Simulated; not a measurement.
Take TiSi2 (space group Fddd, No. 70; a = 4.806 Å, b = 8.265 Å, c = 8.565 Å) as the base. Axes: x, y, z lie along a, b, c of the conventional cell.

(Cell as relaxed with PBE.)

Levels (PAW, earlier PAW set): PBE (420 eV, no spin-orbit coupling); r2SCAN (500 eV, scalar-relativistic without spin-orbit coupling).

Each level relaxes its own structure.

| base | PBE | r2SCAN |
|---|---|---|
| volume per atom | 14.18 Å³ | 13.97 Å³ |
| band gap | zero | zero |

Perturbation: a pure shear with ε_xy = ε_yx = 0.0078; the atoms relax in the strained cell.

```json
[
 {"quantity": "shortest interatomic distance", "PBE": "2.531 Å", "r2SCAN": "2.516 Å"},
 {"quantity": "energy relative to the base (free energy F)", "PBE": "+1.2 meV/atom", "r2SCAN": "+1.3 meV/atom"},
 {"quantity": "pressure (mean of the normal stresses, compression positive)", "PBE": "0.0 GPa", "r2SCAN": "0.0 GPa"},
 {"quantity": "band gap", "PBE": "zero", "r2SCAN": "zero"}
]
```

PBE's shortest interatomic distance lies 0.015 Å above r2SCAN's (0.6 %); the two agree on the pressure and band gap. Neither level is exact; r2SCAN is the comparison here, not a measurement.

Without a gap, meshes like the base's 13×13×13 leave anisotropic stresses uncertain by several tenths of a GPa, and small strain energies with them. Whether these cells are dynamically stable was not tested. All final runs are without spin polarisation.
